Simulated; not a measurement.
Data:

```xyz
9
Lattice="4.9150 0.0000 0.0000 -2.4575 4.2565 0.0000 0.0000 0.0000 5.4313" Properties=species:S:1:pos:R:3 pbc="T T T"
Si     2.3047     0.0000     0.0000
Si    -1.1523     1.9959     1.8104
Si     1.3051     2.2606     3.6209
O      0.7800     3.6428     4.2630
O     -1.0873     3.1106     0.6421
O      0.3073     1.7596     2.4525
O      3.2375     0.6137     1.1683
O      1.3702     1.1459     4.7892
O      2.7648     2.4969     2.9788
```

Space group of this cell: P3_121. The cell is taken as given. Every strained run, the uniformly scaled ones included, keeps the fractional coordinates of the base: no ions were relaxed, so the pressures are those of a stiffer crystal than real quartz, whose tetrahedra can turn.

The current runs along the normal of the first two printed vectors, the (001) plane. All runs by the program, plane waves and PAW, without spin-orbit coupling; the base is r2SCAN.

```tsv
run	mean pressure (GPa)	gap (eV)	mid-gap κ (1/Å)
base	0.0	6.60	0.515
all lengths scaled by 0.98	13.8	(withheld)	(withheld)
all lengths scaled by 1.02	-10.6	(withheld)	(withheld)
lengths across the current scaled by 0.98, ions clamped	8.7	(withheld)	(withheld)
lengths across the current scaled by 1.02, ions clamped	-7.3	6.29	0.503
lengths along the current scaled by 0.97, ions clamped	6.6	6.79	0.529
lengths along the current scaled by 1.03, ions clamped	-5.7	6.38	0.500
```

**Question.** What belongs in the gaps?

**Answer.** 
- all lengths scaled by 0.98, gap (eV): 7.01
- all lengths scaled by 0.98, mid-gap κ (1/Å): 0.536
- all lengths scaled by 1.02, gap (eV): 6.15
- all lengths scaled by 1.02, mid-gap κ (1/Å): 0.494
- lengths across the current scaled by 0.98, ions clamped, gap (eV): 6.88
- lengths across the current scaled by 0.98, ions clamped, mid-gap κ (1/Å): 0.526
